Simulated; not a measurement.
Bond-angle distributions (per cent of the angles at each element, bins of 10°) of a relaxed model of amorphous carbon (C$_{150}$) at 2.37 g/cm³. Level of theory: PBE-D3(BJ), scalar-relativistic without spin-orbit coupling (plane waves to 420 eV, PAW).

It comes from a melt-quench run on a machine-learned potential (CHGNet), relaxed afterwards by DFT. The hot cell started wider than the set density and was brought back towards it in steps. It is the lowest in DFT energy of 4 quenches. It is a model cell: composition and starting density were chosen by hand, and all elements were melted together. The geometry includes D3(BJ) dispersion. A short ab initio anneal came between quench and relaxation. Its density started from a set value of 2.65 and ended at 2.37 g/cm³. The quench (nominally 820 K/ps over its main leg) was far faster than any real one, so the model tends to hold more defects than a real film. Values belong to this one cell and scatter from quench to quench. Volume and shape were free in the relaxation. On a 2×2×2 Γ-centred mesh force components of up to 0.14 eV/Å stay, since the relaxation ran on one k-point at (1/4, 1/4, 1/4).

Cut-offs for bonds: C-C 1.80 Å.

```json
[
 {"angle (°)": "50-60", "at C": "1"},
 {"angle (°)": "60-70", "at C": "0"},
 {"angle (°)": "70-80", "at C": "0"},
 {"angle (°)": "80-90", "at C": "1"},
 {"angle (°)": "90-100", "at C": "4"},
 {"angle (°)": "100-110", "at C": "17"},
 {"angle (°)": "110-120", "at C": "40"},
 {"angle (°)": "120-130", "at C": "28"},
 {"angle (°)": "130-140", "at C": "7"},
 {"angle (°)": "140-150", "at C": "1"},
 {"angle (°)": "150-160", "at C": "0"},
 {"angle (°)": "160-170", "at C": "0"},
 {"angle (°)": "170-180", "at C": "0"}
]
```

They go with these counts of neighbours within the cut-offs, cation contacts included: C mean 3.1, most often 3.
